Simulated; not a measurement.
Start from a 16-atom supercell of ZnCu2SnS4 (space group I-4, No. 82; a = 5.4683 Å, c = 10.9348 Å) at its relaxed geometry.

(Cell as relaxed with PBE.)

Levels (PAW): PBE (420 eV, without spin-orbit coupling); PBEsol (420 eV, no spin-orbit coupling).

Each level relaxes its own structure.

Now apply this change: a neutral Sn on a Zn site (antisite), atoms relaxed at fixed cell, starting from a slightly rattled geometry.

```json
[
 {"quantity": "largest displacement of a host atom from its site in the perfect cell", "PBE": "0.84 Å", "PBEsol": "___"},
 {"quantity": "pressure", "PBE": "3.3 GPa", "PBEsol": "___"},
 {"quantity": "shift of the substituted atom off its lattice site", "PBE": "0.62 Å", "PBEsol": "___"}
]
```

Task: What does PBEsol give?

Result: 
- largest displacement of a host atom from its site in the perfect cell, PBEsol: 1.01 Å
- pressure, PBEsol: 2.2 GPa
- shift of the substituted atom off its lattice site, PBEsol: 0.74 Å

PBE's largest displacement of a host atom from its site in the perfect cell lies 0.164 Å below PBEsol's; PBE's pressure lies 1.1 GPa above PBEsol's; PBE's shift of the substituted atom off its lattice site lies 0.12 Å below PBEsol's. Neither level is exact; PBEsol is the comparison here, not a measurement.

Other magnetic orders, which the real material may have, were not ruled out. In so small a cell the defect repeats every few ångströms: this is an ordered compound, not a dilute defect. Seeded moments were not kept for Sn on a Zn site (antisite). Spin-polarised in the final run: PBEsol Sn on a Zn site (antisite); the other runs are not.
